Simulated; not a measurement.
## (Al,La)N: Al$_{13}$La$_{3}$N$_{16}$

A 32-atom cell of (Al,La)N started in the wurtzite structure, site fractions Al 0.812, La 0.188, short-range order -0.03 in the first shell of the mixed sites (0 is random, a negative value favours unlike neighbours), space group Cm at the end.

Computed with PBE (plane waves to 420 eV, PAW). No spin–orbit coupling; PBE gaps are too small against experiment. Its k-point mesh 4×4×2, Fermi–Dirac width 0.01 eV.

The volume per atom is 12.35 Å³. The Al–N bonds is 1.953 Å on average, from 1.833 to 2.112 (52) and the La–N bonds comes out as 2.511 Å on average, from 2.218 to 3.264 (16). The check of the structure type is not passed: over a tenth of the atoms count other neighbours than the ideal type within 1.2 times their shortest bond (scaled by covalent radii), so no mixing enthalpy is given. The PBE gap over the mesh and listed points off it is 1.19 eV.

```xyz
32
Lattice="6.5888 0.0000 0.0000 -3.2944 5.6207 -0.0906 0.0000 -0.1675 10.6768" Properties=species:S:1:pos:R:3 pbc="T T T"
La     0.0000     1.5781     0.0208
Al     0.0000     1.8624     5.1907
Al    -1.6275     4.5481     0.2093
Al    -1.6581     4.6750     5.0387
Al     3.2944     1.6037    -0.0480
Al     3.2944     1.8336     5.2281
Al     1.6275     4.5481     0.2093
Al     1.6581     4.6750     5.0387
Al     1.6599     0.9089     2.7831
Al     1.6476     0.9136     7.6964
Al     0.0000     3.7095     2.6589
La     0.0000     4.0515     8.0893
Al     4.9289     0.9089     2.7831
Al     4.9412     0.9136     7.6964
Al     3.2944     3.6546     2.5580
La     3.2944     3.8646     8.0408
N      0.0000     1.8080     2.3643
N      0.0000     1.7517     7.2511
N     -1.6683     4.6757     2.1127
N     -1.6914     4.8510     6.8628
N      3.2944     1.7108     1.9843
N      3.2944     1.6871     7.1614
N      1.6683     4.6757     2.1127
N      1.6914     4.8510     6.8628
N      1.6642     0.9537     4.6608
N      1.8638     0.3935     9.7319
N      0.0000     3.7414     4.5869
N      0.0000     3.6205    10.5100
N      4.9246     0.9537     4.6608
N      4.7250     0.3935     9.7319
N      3.2944     3.6737     4.5153
N      3.2944     3.4279    10.4838
```
